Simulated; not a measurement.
Take CdGeAs₂ in the chalcopyrite structure (space group I-42d, No. 122) as the base.

```
CELL_PARAMETERS angstrom
     -2.93676     2.93676     5.61322
      2.93676    -2.93676     5.61322
      2.93676     2.93676    -5.61322
ATOMIC_POSITIONS crystal
  Cd 0.00000 0.00000 0.00000
  Cd 0.75000 0.25000 0.50000
  Ge 0.50000 0.50000 0.00000
  Ge 0.25000 0.75000 0.50000
  As 0.87500 0.85102 0.47602
  As 0.14898 0.62500 0.02398
  As 0.37500 0.39898 0.52398
  As 0.60102 0.12500 0.97602
```

Cartesian axes are those of the cell as printed.

Method: plane-wave PAW DFT at the LDA level (unnamed code 420 eV), spin-orbit coupling left out.

Modification: an isotropic linear strain of +2.25 %; the atoms relax in the strained cell.

Task: Predict the stress tensor and what it implies for the stiffness.

Result: Stress of the strained cell less that of the base (GPa, compression positive):
```
  -3.81    0.00    0.00
   0.00   -3.81    0.00
   0.00    0.00   -3.66
```

Then B = −ΔP/(ΔV/V₀) with ΔV/V₀ = 0.0690 gives secant stiffness values (nonlinear terms included at this strain): B (at held cell shape, above the free-shape value) ≈ 54 GPa.

As a check, the harmonic strain energy −½ V₀ Δσ:ε is 19 meV/atom; the computed energy rise is 21 meV/atom.

Stability against distortions was not tested.
